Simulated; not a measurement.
```yaml
crystal:
  lattice:
    - [-0.00728, 4.93118, 4.99387]
    - [-0.00254, -4.99095, 5.05328]
    - [5.19213, -4.96353, 0.02459]
  atoms:
    - { symbol: Hf, position: [0.27420, 0.97332, 0.03124] }
    - { symbol: Hf, position: [0.76500, 0.47093, 0.02622] }
    - { symbol: Ta, position: [0.20396, 0.53807, 0.95193] }
    - { symbol: Ta, position: [0.72517, 0.02046, 0.98069] }
    - { symbol: Ta, position: [0.75098, 0.99381, 0.46845] }
    - { symbol: Hf, position: [0.23788, 0.50199, 0.46972] }
    - { symbol: Ta, position: [0.75110, 0.50019, 0.52475] }
    - { symbol: Hf, position: [0.25165, 0.99042, 0.53422] }
    - { symbol: O, position: [0.41061, 0.96751, 0.37043] }
    - { symbol: O, position: [0.90873, 0.46050, 0.37836] }
    - { symbol: O, position: [0.23902, 0.64991, 0.64723] }
    - { symbol: O, position: [0.72054, 0.15790, 0.62829] }
    - { symbol: O, position: [0.52265, 0.33992, 0.13028] }
    - { symbol: O, position: [0.03038, 0.83910, 0.13448] }
    - { symbol: O, position: [0.08489, 0.30208, 0.85707] }
    - { symbol: O, position: [0.60015, 0.79575, 0.87782] }
    - { symbol: N, position: [0.83853, 0.64791, 0.72053] }
    - { symbol: O, position: [0.34867, 0.15241, 0.73593] }
    - { symbol: N, position: [0.89148, 0.09411, 0.26119] }
    - { symbol: O, position: [0.40231, 0.58818, 0.27454] }
    - { symbol: N, position: [0.10675, 0.87338, 0.77289] }
    - { symbol: O, position: [0.61360, 0.37452, 0.76332] }
    - { symbol: N, position: [0.64100, 0.84917, 0.23486] }
    - { symbol: O, position: [0.13274, 0.37046, 0.22555] }
```

The numbers are results of r2SCAN (plane waves to 500 eV, PAW), not measurements. Scalar-relativistic, without spin–orbit coupling; the runs are not spin-polarised. Its k-point mesh 4×4×4, Fermi–Dirac width 0.01 eV.

Question: Give the composition and order of this alloy cell, and its volume, bond lengths and gap.

Answer: A 24-atom cell of (Hf,Ta)O(O,N) started in the polar orthorhombic (Pca2_1) structure, site fractions Hf 0.500, Ta 0.500, O 0.500, N 0.500, short-range order -0.25 among the nearest mixed sites of the first mixed sublattice (0 is random, a negative value favours unlike neighbours), space group P1 at the end.
The volume per atom is 10.78 Å³ and the Hf–O bonds (within 1.22 times the sum of covalent radii) is 2.147 Å on average, from 2.007 to 2.283 (22). The O–Ta bonds (within 1.22 times the sum of covalent radii) is 2.110 Å on average, from 1.929 to 2.265 (18), the N–Ta bonds (within 1.22 times the sum of covalent radii) is 2.080 Å on average, from 1.978 to 2.217 (10) and the Hf–N bonds (within 1.22 times the sum of covalent radii) is 2.182 Å on average, from 2.127 to 2.256 (6). The r2SCAN gap over the mesh and listed points off it comes out as 3.10 eV.
